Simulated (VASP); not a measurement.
**HfN: stress against strain**

HfN (rock salt, Fm-3m, 11.653 Å³/atom and stress up to 0.09 GPa in the relaxed cell, cube axes along x, y and z) under a strain ε along a cube axis (axis z), the other axes held. PBE in VASP (plane waves, PAW), 600 eV, 18×18×18 Γ-centred mesh, Methfessel-Paxton smearing 0.10 eV; ions are relaxed, or left where forces stay under 0.02 eV/Å, within the symmetry of each cell. Stress is positive for a compressed cell.

Here s stands for strain and y for stress zz.

```csv
strain (%),stress zz (GPa)
-3.00,?
-1.50,9.29
-1.00,6.01
-0.50,2.89
0.00,-0.09
0.50,-2.90
1.00,-5.52
1.50,-7.96
```

**Question.** Fit y against s with a straight line, and predict the withheld value at s = -3.00.

**Answer.** Means: s 0, y 0.246. About the means, the sum of products is -40.300 and the sum of squares of s is 7.0000; the slope is their ratio. Least squares gives y = 0.246 - 5.7571·s. Residuals (row less fit): 0.408, 0.007, -0.235, -0.336, -0.267, -0.009, 0.430; standard error 0.344 (degrees of freedom: 5). The slope gives the elastic constant C11 = about 580 GPa. At the withheld row, y = 0.246 - 5.7571 × (-3.0) = 17.517 GPa. The calculation gives 20.70 GPa, 3.183 GPa above the prediction (11.1 % of the range of y in the table). The row lies outside the fitted rows, so this is an extrapolation. From the scatter of the fitted rows alone, a prediction at this place has a standard error of 0.536 GPa, so the miss is 5.9 times that.

A polynomial of degree 2 through the 12 other runs of the series gives 20.30 there, so most of the miss is curvature that the fit leaves out. In a metal these values are sensitive to mesh and smearing; energies are taken to zero smearing, stresses follow the free energy. For HfN: the electron count is odd and the run is not spin-polarised, which forces a metal. Rows are the converged runs of the series near zero and its far end; series whose fitted rows scatter by over a few per cent of the range, as at a crossing or softening among them, aren't shown in this form, nor equations of state whose B0' disagrees with the runs' pressures. Most that stay on the fit to the last digits aren't either.
